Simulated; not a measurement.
Data:

```
PbTe
1.0
   -0.16488     3.12381     3.12381
    3.12381    -0.16488     3.12381
    3.12381     3.12381    -0.16488
Te Pb
1 1
Direct
  0.00000   0.00000   0.00000
  0.50000   0.50000   0.50000
```

All values below come from PBEsol with spin-orbit coupling, rigid bands (plane waves, PAW). Condition of this run: uniaxial stress along [111] of 2 GPa (compression positive) (the target of the relaxation). How the cell was made: cell and atoms relaxed with PBEsol, then loaded as said.

Is this a good metal at this level?

No. No gap is resolved, and few carriers conduct, as in a semimetal or a zero-gap semiconductor. N(E_F) = 0.135 states/eV a cell at 300 K and the Drude plasma energy along each Cartesian axis is 1.11 eV, several times under that of a simple or noble metal.
